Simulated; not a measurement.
## How far to go with the k-point mesh: WS2 (P3m1, 6 atoms in the cell)

```yaml
crystal:
  lattice:
    - [1.57028, -2.71980, 0.00000]
    - [1.57028, 2.71980, 0.00000]
    - [0.00000, 0.00000, 12.28304]
  atoms:
    - { symbol: W, position: [0.33333, 0.66667, 0.25407] }
    - { symbol: W, position: [0.66667, 0.33333, 0.75000] }
    - { symbol: S, position: [0.33333, 0.66667, 0.87800] }
    - { symbol: S, position: [0.66667, 0.33333, 0.37800] }
    - { symbol: S, position: [0.66667, 0.33333, 0.12200] }
    - { symbol: S, position: [0.33333, 0.66667, 0.62200] }
```

Computed with PBE (plane waves, PAW).

Base settings: basis.ecutwfc = 420 eV; kpoints.mp_grid.grid = 9 9 2; hamiltonian.xc = pbe; hamiltonian.pseudopotentials = {kind: paw} (the program's default PAW files); scf.occupations.method = fermi_dirac; scf.occupations.width = 0.05 eV.

The second cell is the first with its lattice scaled by 0.98.

Only quantities that move along the ladder and can be compared are tabulated.

The count of work is k-points × plane waves × bands × iterations; it is no time. Core times come from one kind of shared machine, to one figure; runs under 30 s give none.

The starting cell has typed, rounded lattice constants, without a prior relaxation at this level. Its lattice was rescaled by up to half a per cent. One atom was moved a little off its site on purpose. In the base run, with a pressure of about 6 GPa the cell is away from its equilibrium volume at this level. In the base run, forces exceed 1 eV/Å. The program's pressure includes its estimate of the finite-basis (Pulay) stress.

```tsv
kpoints.mp_grid.grid	free energy less the last step's (meV/atom)	energy of the compressed cell less the first (meV/atom)	pressure (GPa)	largest difference of a force vector from the last step's (eV/Å)	count of work / last	core time / last (rough)
2 2 1	345.53	97.57	8.98	0.550	0.0066	–
3 3 1	25.97	78.42	6.23	0.273	0.0087	–
4 4 1	-12.05	73.94	5.59	0.102	0.010	–
5 5 1	5.58	76.91	6.00	0.032	0.013	–
5 5 2	-0.18	75.75	5.84	0.001	0.026	–
6 6 2	0.59	75.75	5.85	0.005	0.036	–
7 7 2	-0.32	75.69	5.83	0.002	0.041	–
8 8 2	0.08	75.75	5.84	0.001	0.051	–
9 9 2	0.08	75.75	5.84	0.000	0.061	–
10 10 3	-0.02	75.72	5.84	0.000	0.092	–
11 11 3	0.00	75.73	5.84	0.000	0.11	–
13 13 3	0.00	75.73	5.84	0.000	0.14	–
14 14 4	0.00	75.73	5.84	0.000	0.22	–
16 16 4	0.00	75.73	5.84	0.000	0.28	–
17 17 4	0.00	75.73	5.84	0.000	0.31	0.3
19 19 5	0.00	75.73	5.84	0.000	0.46	0.5
21 21 5	0.00	75.73	5.84	0.000	0.56	0.5
23 23 6	0.00	75.73	5.84	0.000	0.80	0.8
26 26 6	0.00	75.73	5.84	0.000	1.0	1
```

Coarsest kpoints.mp_grid.grid that holds the free energy within 0.5 meV/atom of the last step, with all finer ones: 7 7 2, at 0.041 of the last step's count of work; the step before is off by 0.59 meV/atom.

Coarsest kpoints.mp_grid.grid that holds the pressure within 1 GPa of the last step, with all finer ones: 3 3 1, at 0.0087 of the last step's count of work; the step before is off by 3.1 GPa.

Coarsest kpoints.mp_grid.grid that holds the energy of the compressed cell less the first within 1 meV/atom of the last step, with all finer ones: 5 5 2, at 0.026 of the last step's count of work; the step before is off by 1.2 meV/atom.

Keys are those of the program.
